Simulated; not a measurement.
## C on the 1x1 (0001) surface of hexagonal WC (cut with top plane W), one in a 2x1 cell, started at the site 'over C at depth 1.4 Å'

Host crystal: hexagonal WC, a metal or without a clear band gap (PBE).

Calculation: PBE (plane waves to 420 eV, PAW).

Slab: 15 atoms, 8.4 Å thick at the start under the adsorbate (thin: gaps and levels are the slab's own); k 6x12x1, smearing 0.1 eV, dipole-corrected; 6 atoms held, the rest relaxed; symmetry of the start imposed; no spin, no spin-orbit, no U, no dispersion correction. At the end it is bonded to 3 W. In PBE it is, or lies within 0.03 eV of, the lowest of the starts that converged.

```yaml
adsorption_energy_against_an_atom_of_graphite: 0.66 eV
work_function_of_the_top_face: 5.90 eV
change_of_the_work_function: 1.00 eV
change_of_the_step_from_the_bottom_to_the_top_vacuum_level_against_the_clean_slab: 0.98 eV
energy_released_by_relaxation: 2.11 eV
height of the binding atom over the mean of the host atoms within 0.3 Å of the top one: 1.133 Å
nearest_host_atoms_of_the_binding_atom: W at 1.98 Å, W at 2.07 Å, C at 2.58 Å
largest_move_of_a_host_atom: 0.07 Å
cost: roughly 4 core-minutes
```

A negative adsorption energy means that the adsorbate is more stable on the surface than in its reference.
